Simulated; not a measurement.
The parent structure is VN in the rock salt structure (space group Fm-3m, No. 225; ferromagnetic; relaxed with 0.1 eV smearing).

```xyz
2
Lattice="0.0000 2.0582 2.0582 2.0582 0.0000 2.0582 2.0582 2.0582 0.0000" Properties=species:S:1:pos:R:3 pbc="T T T"
N      0.0000     0.0000     0.0000
V      2.0582     2.0582     2.0582
```

Cartesian axes are those of the cell as printed.

Computed with Kohn–Sham DFT with the r2SCAN functional, run with PAW and 500 eV plane waves, spin-orbit coupling left out.

One thing is altered: the cell is stretched by 3.99 % along x with no lateral relaxation; the atoms relax in the strained cell.

Task: Predict the stress tensor and what it implies for the stiffness.

Result: Stress of the strained cell less that of the base (GPa, compression positive):
```
  -12.2     0.0     0.0
    0.0    -2.1     0.0
    0.0     0.0    -2.1
```

Then −Δσ_ii/ε with ε = 0.0399 gives secant stiffness values (nonlinear terms included at this strain): C11 ≈ 305 GPa, C12 ≈ 52 GPa and C13 ≈ 52 GPa.

As a check, the harmonic strain energy −½ V₀ Δσ:ε is 13 meV/atom; the computed energy rise is 15 meV/atom.

Other magnetic orders, which the real material may have, were not ruled out. No phonon test of stability was made.
